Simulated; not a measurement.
This concerns the energy of one form of RhSi over another. The value is E(A) − E(B), in meV per atom.

A: RhSi (Pnma), 8 atoms in the cell; this is a cell from a database of computed structures that this text hasn't matched to a measured one; spin state with PBE: run without spin, k-point mesh 12×6×6 on the run's own vectors.
```xyz
8
Lattice="0.0000 -3.1074 0.0000 -5.5828 0.0000 0.0000 0.0000 0.0000 -6.4185" Properties=species:S:1:pos:R:3 pbc="T T T"
Si    -4.5513    -2.3305    -3.5723
Si    -1.0315    -0.7768    -2.8462
Si    -3.8230    -0.7768    -0.3630
Si    -1.7599    -2.3305    -6.0555
Rh    -5.5677    -2.3305    -1.3005
Rh    -0.0151    -0.7768    -5.1180
Rh    -2.8066    -0.7768    -4.5097
Rh    -2.7763    -2.3305    -1.9088
```

B: RhSi (P2₁3), 8 atoms in the cell; this is a cell from a database of computed structures that this text hasn't matched to a measured one; spin state with PBE: run without spin, k-point mesh 8×8×8 on the run's own vectors.
```
RhSi
1.0
    4.71811     0.00000     0.00000
    0.00000     4.71811     0.00000
    0.00000     0.00000     4.71811
Si Rh
4 4
Direct
  0.15809   0.34191   0.65809
  0.34191   0.65809   0.15809
  0.65809   0.15809   0.34191
  0.84191   0.84191   0.84191
  0.84735   0.65265   0.34735
  0.65265   0.34735   0.84735
  0.34735   0.84735   0.65265
  0.15265   0.15265   0.15265
```

All numbers come from an electronic-structure code, plane waves with PAW, the program's default PAW set, cutoff 420 eV. The structures are at rest with PBE. Neutral cells; Fermi-Dirac smearing of at most 0.05 eV in the solids, energies taken to zero width. A dispersion term (D3(BJ), or D4 for r2SCAN) was computed beside these levels and is taken off wherever the name lacks it. Static lattices, no vibrational contributions. Cells are local rest points, mostly with their start's symmetry.

Task: Estimate the value that PBE returns for this input.

Result: -27 meV/atom for A less B, so RhSi (Pnma) (A) lies lower.
